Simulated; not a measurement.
A computed series for CsSnI3: response to strain

Take CsSnI3 in the cubic perovskite structure (space group Pm-3m, No. 221; a = 6.2712 Å) as the base. Axes: x, y, z lie along the cube axes.

Strains are applied to the cell and any free atomic positions relax; under biaxial strain the out-of-plane vector relaxes too; under stress the whole cell relaxes.

The values are results of PBE, PAW, 420 eV (spin-orbit coupling left out), earlier PAW set, not measurements.

| case | band gap | gap character | shortest interatomic distance |
|---|---|---|---|
| base | 0.45 eV | – | 3.136 Å |
| biaxial strain −1.65 %, plane normal [001], relaxed out of plane | 0.23 eV | direct at A | 3.084 Å |
| biaxial strain −0.17 %, plane normal [001], relaxed out of plane | 0.43 eV | direct at A | [?] |
| biaxial strain +1.55 %, plane normal [111], relaxed out of plane | 0.49 eV | direct at T | [?] |
| isotropic strain −5.83 % | [?] | – | 2.953 Å |
| uniaxial stress, 2 GPa tension along z | [?] | direct at A | 3.106 Å |
| tensor shear ε_yz = −1.15 % | 0.43 eV | direct at T | 3.136 Å |
| uniaxial stress, 0.5 GPa tension along x | 0.46 eV | direct at A | 3.137 Å |
| tensor shear ε_xy = −3.72 % | 0.39 eV | direct at T | 3.136 Å |

Q: Some entries are withheld; estimate them.

A: 
- biaxial strain −0.17 %, plane normal [001], relaxed out of plane, shortest interatomic distance: 3.130 Å
- biaxial strain +1.55 %, plane normal [111], relaxed out of plane, shortest interatomic distance: 3.155 Å
- isotropic strain −5.83 %, band gap: zero
- uniaxial stress, 2 GPa tension along z, band gap: 0.32 eV

The mesh was chosen for an insulator and is coarse for the gapless case. With I present, leaving out spin-orbit coupling can change the band edges. Beyond what the load breaks, stability against distortions was not tested. The final runs are not spin-polarised. Many cubic perovskites are stable only at high temperature; tilts and polar distortions were not tested. The zero or small gap of CsSnI3 under biaxial strain −1.65 %, plane normal [001], relaxed out of plane and CsSnI3 under isotropic strain −5.83 % can change with the level of theory. Labels are those of the standard path for the cell's own space group.
